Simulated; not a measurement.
Functionals compared on H on the 1x1 (10-10) surface of wurtzite AlN (cut with top plane Al + N), one in a 2x1 cell, started at the site 'hollow Al', in the program (plane waves, PAW). The structure was relaxed with PBE; the other rows are single points on it, each with its references at the same level. Cutoff 420 eV (500 eV for r2SCAN). The points keep PBE's geometry, so the relaxation of a polaron and the settling of charge on one site are left out.

Model: 33-atom slab, 8.9 Å thick at the start under the adsorbate (thin: gaps and levels are the slab's own), 3x4x1 mesh, Fermi-Dirac 0.01 eV, dipole correction, 16 atoms held, the rest relaxed; no symmetry held; spin-polarised, ending with about 1.0 μB a cell; orders that need a larger cell were not tried, no spin-orbit, no U, no dispersion correction. At the end it is bonded to N. In PBE it is, or lies within 0.03 eV of, the lowest of the starts that converged. These notes are the PBE run's. r2SCAN: The program's check for a lower electronic state was not made. Adsorption energies are against ½ H2(g). A negative adsorption energy means that the adsorbate is more stable on the surface than in its reference.

```
functional  adsorption energy (eV)  magnetic moment of the cell (μB)  rough cost of the single point
----------  ----------------------  --------------------------------  ------------------------------
PBE                          -0.23                              1.00                               –
RPBE                         -0.17                              1.00     very roughly 4 core-minutes
r2SCAN                         ___                              1.00   around 9 core-minutes (rough)
```

Task: What belongs in the gaps?

Result: 
- r2SCAN, adsorption energy (eV): -0.30

The program is a code for electronic structure.
